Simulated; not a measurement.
## A computed series for TiO2: response to strain

Consider TiO$_{2}$ in the anatase structure (space group I4_1/amd, No. 141; a = 3.739 Å, c = 9.455 Å). Axes: x, y, z lie along a, b, c of the conventional cell.

Strains are applied to the cell and any free atomic positions relax.

Calculations: DFT with LDA, PAW potentials and a 420 eV plane-wave cutoff, no spin-orbit coupling.

Candidates:
(a) uniaxial strain ε_xx = +0.60 %
(b) uniaxial strain ε_xx = +1.20 %
(c) uniaxial strain ε_xx = +1.80 %
(d) uniaxial strain ε_xx = +2.40 %
(e) uniaxial strain ε_xx = +3.00 %

Notes on the quantities. energy relative to the base: free energy F.

Q: Order them by energy relative to the base, highest first.

A: (e) uniaxial strain ε_xx = +3.00 % (+11 meV/atom), (d) uniaxial strain ε_xx = +2.40 % (+7.2 meV/atom), (c) uniaxial strain ε_xx = +1.80 % (+4.1 meV/atom), (b) uniaxial strain ε_xx = +1.20 % (+1.9 meV/atom), (a) uniaxial strain ε_xx = +0.60 % (+0.5 meV/atom)…

No phonon test of stability was made. All final runs are without spin polarisation.
